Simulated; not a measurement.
Base system: Li2Se in the anti-fluorite structure (space group Fm-3m, No. 225; a = 5.945 Å). Axes: x, y, z lie along the cube axes.

Computed with plane-wave PAW DFT at the PBEsol level (unnamed code 420 eV), scalar-relativistic without spin-orbit coupling.

Strains are applied to the cell and any free atomic positions relax; under biaxial strain the out-of-plane vector relaxes too.

One change was made to it. Results:

```json
[
 {"quantity": "valence-band top at Γ (three highest levels, from the VBM)", "base": "0.00, 0.00, 0.00 eV", "after": "0.00, 0.00, -0.11 eV"},
 {"quantity": "band gap", "base": "2.82 eV", "after": "2.75 eV"},
 {"quantity": "energy relative to the base (free energy F)", "base": "0 meV/atom", "after": "+2.6 meV/atom"}
]
```

### Question
Which of these changes matches the shifts?
A. biaxial strain −0.42 %, plane normal [111], relaxed out of plane
B. biaxial strain −0.83 %, plane normal [111], relaxed out of plane
C. biaxial strain −2.08 %, plane normal [111], relaxed out of plane
D. biaxial strain +0.42 %, plane normal [111], relaxed out of plane
E. biaxial strain −1.67 %, plane normal [111], relaxed out of plane

### Answer
E, biaxial strain −1.67 %, plane normal [111], relaxed out of plane. For comparison, the valence-band top at Γ in the other runs: biaxial strain +0.42 %, plane normal [111], relaxed out of plane gives 0.00, -0.02, -0.02 eV; biaxial strain −0.83 %, plane normal [111], relaxed out of plane gives 0.00, 0.00, -0.05 eV; biaxial strain −2.08 %, plane normal [111], relaxed out of plane gives 0.00, 0.00, -0.14 eV; biaxial strain −0.42 %, plane normal [111], relaxed out of plane gives 0.00, 0.00, -0.03 eV.

No phonon test of stability was made.
